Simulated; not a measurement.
**Y-slab (2×2) on InSe (√3×√3), started at parallel, shifted by (1/3,2/3) (with Se of the lower layer towards Y of the upper; layers strained to one cell); the local minimum reached from a spacing of 2.9 Å, and another start can end elsewhere**

Calculation: PBE+D3(BJ) (plane waves to 420 eV, PAW). Scalar-relativistic, without spin–orbit coupling. Its k-point mesh 6×6×1, Fermi–Dirac width 0.05 eV. A dipole correction is on.

- gap between facing atomic planes: 1.95 Å
- step of the vacuum level across the stack (top less bottom): -1.66 eV
- in-plane strain of Y-slab against the same thin slab relaxed alone: -1.6 %
- interaction energy of the frozen layers: -214.4 meV/Å²
- interaction energy without the D3 term at this geometry: -178.6 meV/Å²
- work functions of the lower and upper faces: 5.02 and 3.36 eV
- estimate of the barrier from a rigid shift of the sheet's edges: withheld, since binding this strong or this close can mix the sheet's bands with the metal's
- work function of the free Y-slab face: 3.37 eV
- electron barrier by the Schottky–Mott rule: withheld, since the InSe layer, distorted by the contact and frozen as in the stack, has no gap (its bands overlap by 0.50 eV on this mesh)

```yaml
crystal:
  lattice:
    - [6.97858, 0.00000, 0.00000]
    - [-3.48929, 6.04362, 0.00000]
    - [0.00000, 0.00000, 34.71000]
  atoms:
    - { symbol: Se, position: [0.32915, 0.99363, 0.26585] }
    - { symbol: Se, position: [0.66448, 0.67085, 0.26585] }
    - { symbol: Se, position: [0.00637, 0.33552, 0.26585] }
    - { symbol: In, position: [0.34108, 0.33548, 0.30390] }
    - { symbol: In, position: [0.66452, 0.00560, 0.30390] }
    - { symbol: In, position: [0.99440, 0.65892, 0.30390] }
    - { symbol: In, position: [0.29398, 0.15388, 0.38064] }
    - { symbol: In, position: [0.84612, 0.14010, 0.38064] }
    - { symbol: In, position: [0.85990, 0.70602, 0.38064] }
    - { symbol: Se, position: [0.49970, 0.98973, 0.43202] }
    - { symbol: Se, position: [0.49003, 0.50030, 0.43202] }
    - { symbol: Se, position: [0.01027, 0.50997, 0.43202] }
    - { symbol: Y, position: [0.33333, 0.66667, 0.48899] }
    - { symbol: Y, position: [0.33999, 0.16485, 0.48827] }
    - { symbol: Y, position: [0.82486, 0.66001, 0.48827] }
    - { symbol: Y, position: [0.83515, 0.17514, 0.48827] }
    - { symbol: Y, position: [0.49860, 0.49818, 0.57225] }
    - { symbol: Y, position: [0.50182, 0.00042, 0.57225] }
    - { symbol: Y, position: [0.99958, 0.50140, 0.57225] }
    - { symbol: Y, position: [0.00000, 0.00000, 0.56938] }
    - { symbol: Y, position: [0.33333, 0.66667, 0.65500] }
    - { symbol: Y, position: [0.33333, 0.16667, 0.65460] }
    - { symbol: Y, position: [0.83333, 0.66667, 0.65460] }
    - { symbol: Y, position: [0.83333, 0.16667, 0.65460] }
    - { symbol: Y, position: [0.50000, 0.50000, 0.73599] }
    - { symbol: Y, position: [0.50000, 0.00000, 0.73599] }
    - { symbol: Y, position: [0.00000, 0.50000, 0.73599] }
    - { symbol: Y, position: [0.00000, 0.00000, 0.73595] }
```
